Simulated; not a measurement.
Take CsPbBr$_{3}$ in the cubic perovskite structure (space group Pm-3m, No. 221; a = 6.0028 Å) as the base.

(Cell as relaxed with PBE.)

Levels (PAW): PBE (420 eV, no spin-orbit coupling); r2SCAN (500 eV, no SOC).

Each level relaxes its own structure.

```json
[
 {"base": "volume per atom", "PBE": "43.26 Å³", "r2SCAN": "41.87 Å³"},
 {"base": "lattice parameter a", "PBE": "600.3 pm", "r2SCAN": "593.8 pm"},
 {"base": "band gap", "PBE": "1.78 eV", "r2SCAN": "2.03 eV"}
]
```

One thing is altered: cell and atoms relaxed at a pressure of 60 GPa.

| quantity | PBE | r2SCAN |
|---|---|---|
| band gap | zero | zero |
| volume per atom | 21.89 Å³ | 21.94 Å³ |

PBE's volume per atom lies 0.05 Å³ below r2SCAN's (0.2 %); the two agree on the band gap. Neither level is exact; r2SCAN is the comparison here, not a measurement.

The mesh was chosen for an insulator and is coarse for the gapless case. Spin-orbit coupling, missing from the scalar runs, can matter with Pb. Load acts through the strain it causes; cell and atoms are relaxed under it. Stability against distortions was not tested. No other phases were tried under pressure. All final runs are without spin polarisation. Many cubic perovskites are stable only at high temperature; tilts and polar distortions were not tested. This is not the structure that CsPbBr3 has at room temperature and ambient pressure. A zero or small gap of CsPbBr3 under pressure 60 GPa can be the functional's error rather than a property of the material.
